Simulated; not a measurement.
Symmetric slabs, relaxed from ideal cuts in 1x1 cells, of crystals: surface energy (J/m²) by functional, in the program (plane waves, PAW). All structures are PBE's; the other columns are single points with references at the same level. No spin-orbit coupling, Hubbard U or dispersion. The rows are a random draw from the class, without slabs that broke up; Si (10-12) appears in two different cuts.

```csv
system,PBE (J/m²),r2SCAN (J/m²)
"hexagonal (lonsdaleite) Ge (21-30), ideal cut with outer spacing 0.44 Å",1.00,?
"hexagonal (lonsdaleite) Ge (20-21), ideal cut with outer spacing 0.28 Å",0.95,1.17
"hexagonal (lonsdaleite) Si (21-31), ideal cut with outer spacing 0.21 Å",1.37,1.56
"hexagonal (lonsdaleite) Si (20-21), ideal cut with outer spacing 0.27 Å",1.47,1.67
"hexagonal (lonsdaleite) Ge (11-21), ideal cut with outer spacing 0.24 Å",1.03,1.28
"hexagonal (lonsdaleite) Si (10-12), ideal cut with outer spacing 0.58 Å",1.46,1.69
"hexagonal (lonsdaleite) Si (10-12), ideal cut with outer spacing 0.19 Å",1.74,1.99
```

Question: Fit a straight line y = a·x + b by least squares to the 6 complete rows (x: PBE (J/m²); y: r2SCAN (J/m²)).

Answer: the means are x̄ = 1.3367 and ȳ = 1.5600; Σ(x − x̄)² = 0.44033 and Σ(x − x̄)(y − ȳ) = 0.44080, so a = 1.001 and b = ȳ − a·x̄ = 0.222. The largest residual is 0.033.

Question: What does the line predict for the withheld row, hexagonal (lonsdaleite) Ge (21-30), ideal cut with outer spacing 0.44 Å, and what did the calculation give?

Answer: the line gives 1.22; the calculation gave 1.16, a miss of -0.06, larger than any residual of the fitted rows.

The program is a first-principles code.
